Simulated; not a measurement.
Bond-angle distributions (per cent of the angles at each element, bins of 10°) of a relaxed model of amorphous Ge$_{20}$S$_{40}$ at 2.78 g/cm³. Method: PBE, scalar-relativistic without spin-orbit coupling (plane waves to 420 eV, PAW).

The cell was made by melting and quenching with the CHGNet potential and then relaxed with DFT. The hot cell started wider than the set density and was brought back towards it in steps. It is the lowest in DFT energy of 4 quenches. It is a model cell: composition and starting density were chosen by hand, and all elements were melted together. No dispersion term was used. Its density started from a set value of 2.78 and ended at 2.78 g/cm³. Cooling (nominally 86 K/ps over its main leg) ran many orders faster than in experiment, which tends to leave more defects and strain. One small periodic cell is one sample of the glass; other quenches scatter about these values. The volume was held where the preparation left it and the shape relaxed, at a PBE pressure of 0.9 GPa. Stress components on the final sampling reach 1.1 GPa. Cycles of charging lowered its energy after that relaxation.

Bonds are counted up to Ge-Ge 2.85 Å, Ge-S 2.56 Å, S-S 2.39 Å.

| angle (°) | at Ge | at S |
|---|---|---|
| 50-60 | 0 | 0 |
| 60-70 | 0 | 0 |
| 70-80 | 1 | 2 |
| 80-90 | 2 | 15 |
| 90-100 | 13 | 18 |
| 100-110 | 39 | 50 |
| 110-120 | 36 | 12 |
| 120-130 | 7 | 2 |
| 130-140 | 1 | 0 |
| 140-150 | 0 | 0 |
| 150-160 | 1 | 0 |
| 160-170 | 0 | 0 |
| 170-180 | 0 | 0 |

They go with these counts of neighbours within the cut-offs, cation contacts included: Ge mean 3.6, most often 4; S mean 2.0, most often 2.
